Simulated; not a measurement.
A run: Cu3N with a change (pressure 4.5 GPa); r2SCAN, PAW, 500 eV (no SOC).

Input:

Input:
```yaml
crystal:
  lattice:
    - [3.7673796896, 0, 0]
    - [0, 3.7673796896, 0]
    - [0, 0, 3.7673796896]
  atoms:
    - { symbol: N, position: [0, 0, 0] }
    - { symbol: Cu, position: [0.5, 0, 0] }
    - { symbol: Cu, position: [0, 0, 0.5] }
    - { symbol: Cu, position: [0, 0.5, 0] }
basis: { ecutwfc: 500, ecutrho_ratio: 4, xc_grid: 4, fft_grid_basis: typed }
kpoints: { mp_grid: { grid: [9, 9, 9] } }
hamiltonian:
  xc: r2scan
  dispersion: none
  pseudopotentials: { kind: paw }
scf: { occupations: { method: fermi_dirac, width: 0.05 } }
relax: { f_tol: 0.01, max_steps: 60, cell: { stress_tol: 0.02, p_target: 4.5 } }
output: { forces: true, stress: true }
checkpoint: { write: state.ck, write_every: 1000 }
```

Output (explanatory and most iteration lines left out):

```
Relaxation: its limit of steps is 60 (relax.max_steps)
Pseudopotential: N, paw, valence charge 5
Pseudopotential: Cu, paw, valence charge 19
Crystal: 4 atoms, lattice volume = 53.471 Å³
Basis set: ecut = 500 eV, 1357 PW (Γ), exchange–correlation on 120×120×120 points (64 copies of the dense FFT grid, shifted against one another)
Bands: 38, of which v1, the nominal top of the filled ones, is band 31 counted from 1 (30 counted from 0)
Symmetry: 48 space group operations
Space group: Pm-3m (ITA 221), of the structure as read, at distance tolerance 3.8e-5 Å
k-points: 35 of 729
Functional: x = r2scan, c = r2scan; τ floored in thin density (d = 2e-4 eV/Å³)
SCF iter   1: F=—  HF=-20277.639734 eV  |F-HF|=—  |Δ(HF+E_count)|=         —  Δρ=3.97e-2  dr2=5.05e-1  dr2_τ=1.03e-1  ethr=1.77e-3  ⟨swp⟩=6.0  Hψ=4659  notcnv=0  defer=22
SCF iter   2: F=—  HF=-20277.620190 eV  |F-HF|=—  |Δ(HF+E_count)|=   1.95e-2  Δρ=1.88e-2  dr2=8.72e-2  dr2_τ=5.63e-3  ethr=8.14e-4  ⟨swp⟩=2.1  Hψ=2327  notcnv=0  defer=59
SCF 1 converged in 9 iterations: F = -20277.571930 eV  dr2 = 1.78e-8
relax step   1: F+E_penalty+E_count = -20277.57193012 eV  Δ(F+E_penalty+E_count) = +0.000e0 eV  max|allowed force component| = 4.357e-29 eV/Å  Δτ_max = 0.0000 Å  P = +2.103 GPa  Ω = 53.471 Å³  (9 SCF iters, dr2 threshold 1.00e-7 eV, accepted)
[... steps on the carried basis left out ...]
relax step   5: F+E_penalty+E_count = -20277.55393887 eV  Δ(F+E_penalty+E_count) = +5.582e-4 eV  max|allowed force component| = 1.567e-29 eV/Å  Δτ_max = 0.0000 Å  P = +4.489 GPa  Ω = 52.592 Å³  stress off target by 1.11e-2 GPa  SCF on the basis re-selected at this cell (its energy is not comparable with the rows above)  (7 SCF iters)
SCF converged after 7 iterations
Free energy (F): -20277.553939 eV
Internal energy: -20277.553883 eV  (E = F + TS)
E sigma→0 (E₀):  -20277.553911 eV
Entropy (-TS):   -0.000056 eV (-0.014 meV/atom)
Fermi energy:    12.144345 eV
--- Forces (eV/Å), atoms counted from 1 ---
  atom   1  N      0.00000000     0.00000000     0.00000000
  atom   2  Cu     0.00000000     0.00000000    -0.00000000
  atom   3  Cu    -0.00000000    -0.00000000    -0.00000000
  atom   4  Cu    -0.00000000     0.00000000    -0.00000000
--- Stress (GPa, compression-positive) ---
        4.488871       0.000000       0.000000
        0.000000       4.488871       0.000000
        0.000000       0.000000       4.488871
  P = ⅓ Tr σ = 4.4889 GPa (44.889 kbar)
--- Relaxed structure (4 steps of the walk, 4 accepted, 1 SCFs on fresh bases) ---
  cell:  # Å, volume = 52.5919 Å³
    - [3.7466190262388896, 8.12501695288365e-35, 6.520075332560954e-35]
    - [8.12501695288365e-35, 3.7466190262388896, 0.0]
    - [-6.319457630020618e-35, 0.0, 3.7466190262388896]
  atoms:
    - { symbol: N, position: [-9.984610605199484e-38, -3.328203535760684e-38, 2.0801272106798206e-38] }
    - { symbol: Cu, position: [0.5, -1.99692212223616e-37, -4.576279863456806e-38] }
    - { symbol: Cu, position: [-1.6641017683016988e-37, 2.8289730064402846e-37, 0.5] }
    - { symbol: Cu, position: [1.664101768786017e-37, 0.5, -1.2480763259042019e-38] }
```

Load acts through the strain it causes; cell and atoms are relaxed under it. No phonon test of stability was made. All final runs are without spin polarisation. The cell was made from Cu₃N (space group Pm-3m, No. 221) by this change: pressure 4.5 GPa.
